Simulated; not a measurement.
A structure of Pd 3C slid on a slip plane off equilibrium:

```
CELL_PARAMETERS angstrom
      2.79001     0.00000     0.00000
     -1.39501     2.41622     0.00000
      0.83700     0.00000    20.50230
ATOMIC_POSITIONS crystal
  Pd 0.00000 0.00000 0.00000
  Pd 0.30000 0.66667 0.11111
  Pd 0.60000 0.33333 0.22222
  Pd 0.90000 0.00000 0.33333
  Pd 0.20000 0.66667 0.44444
  Pd 0.50000 0.33333 0.55556
  Pd 0.80000 0.00000 0.66667
  Pd 0.10000 0.66667 0.77778
  Pd 0.40000 0.33333 0.88889
```

All values below come from PBE (plane waves to 420 eV, PAW). Scalar-relativistic, without spin–orbit coupling. Its k-point mesh 27×27×5, Fermi–Dirac width 0.1 eV.

**Question.** What forces act on the atoms (eV/Å, in the order given)?

**Answer.** 
| atom | Fx | Fy | Fz |
|---|---|---|---|
| Pd1 | -0.380 | -0.452 | 0.910 |
| Pd2 | 0.022 | 0.004 | 0.036 |
| Pd3 | -0.002 | 0.002 | 0.004 |
| Pd4 | -0.003 | -0.002 | 0.001 |
| Pd5 | 0.000 | 0.000 | 0.000 |
| Pd6 | 0.003 | 0.002 | -0.001 |
| Pd7 | 0.002 | -0.002 | -0.004 |
| Pd8 | -0.022 | -0.004 | -0.036 |
| Pd9 | 0.380 | 0.452 | -0.910 |
